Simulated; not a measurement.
**PBE against r2SCAN: HfO2, tensor shear ε_xz = +3.77 %**

Start from HfO₂ in the fluorite structure (space group Fm-3m, No. 225; a = 5.098 Å). Axes: x, y, z lie along the cube axes.

(Cell as relaxed with PBE.)

Levels (PAW, earlier PAW set): PBE (420 eV, without spin-orbit coupling); r2SCAN (500 eV, no spin-orbit coupling).

Each level relaxes its own structure.

```
base                      PBE    r2SCAN
-------------------  --------  --------
volume per atom      11.04 Å³  10.79 Å³
lattice parameter a   5.098 Å   5.059 Å
band gap              3.75 eV   4.30 eV
```

It is then changed as follows: a pure shear with ε_xz = ε_zx = 0.0377; the atoms relax in the strained cell.

| quantity | PBE | r2SCAN |
|---|---|---|
| band gap | 3.76 eV | 4.31 eV |
| stress (xx, yy, zz, yz, xz, xy; compression positive) | (0.85, 0.65, 0.85, 0.00, -5.09, 0.00) GPa | (0.91, 0.74, 0.91, 0.00, -5.81, 0.00) GPa |
| energy relative to the base (free energy F) | +13 meV/atom | +14 meV/atom |
| shift of the gap caused by the change | +0.01 eV | +0.01 eV |

PBE's band gap lies 0.556 eV below r2SCAN's; PBE's energy relative to the base lies 1.5 meV/atom below r2SCAN's; the two agree on the shift of the gap caused by the change. Neither level is exact; r2SCAN is the comparison here, not a measurement.

Spin-orbit coupling, missing from the scalar runs, can matter with Hf. No phonon test of stability was made. This is not the structure that HfO2 has at room temperature and ambient pressure.
